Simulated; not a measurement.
Some atoms of an NVE trajectory of LiF (rock salt), cell Li32F32, begun in the crystal structure [in the run: it stayed crystalline; mean temperature 597 K (target 560 K); density 2.55 g/cm³, volume +3 % from the start crystal's; mean pressure 0.7 GPa against a target of 0]; time step 1.5 fs, velocity Verlet. The numbers are results of r2SCAN (plane waves, PAW), not measurements. On the run's last frame a denser k-mesh moved the forces by 0.003 eV/Å rms, the static pressure by -0.14 GPa and the free energy by -2 meV/atom, which is about how far such values are converged.

| atom | mass (u) | x y z (Å) | v (Å/fs) | F (eV/Å) |
|---|---|---|---|---|
| Li3 | 6.940 | 1.31539 -0.02078 1.91802 | 0.015197 -0.005226 0.008498 | 0.4988 -0.8162 -0.2979 |
| F5 | 18.998 | 1.48882 -0.33232 -0.39739 | -0.000152 0.007494 -0.003581 | -0.4977 1.1188 -0.0062 |
| Li26 | 6.940 | -0.60387 5.78424 5.76163 | 0.005430 0.000335 -0.004869 | 0.4536 -0.0747 0.2274 |
| F39 | 18.998 | 3.77966 -0.19148 1.69284 | 0.000557 0.004870 0.008825 | -0.1236 0.2224 0.3712 |
| Li43 | 6.940 | 5.85293 -0.53966 5.75796 | 0.013557 0.004205 0.000043 | -1.2956 0.5602 -0.0016 |
| Li52 | 6.940 | 5.56191 5.82832 -0.32757 | -0.014413 -0.004842 -0.020282 | 0.0315 -0.1670 0.1948 |

### Question
Give their positions one step later.

### Answer
x' = x + vΔt + FΔt²/(2m), with 1 eV/(Å·u) = 0.0096485 Å/fs².
```tsv
atom	x' y' z' (Å)
Li3	1.33896 -0.02989 1.93030
F5	1.48830 -0.32044 -0.40276
Li26	-0.59501 5.78463 5.75468
F39	3.78042 -0.18404 1.70629
Li43	5.87124 -0.53248 5.75803
Li52	5.54034 5.82080 -0.35769
```
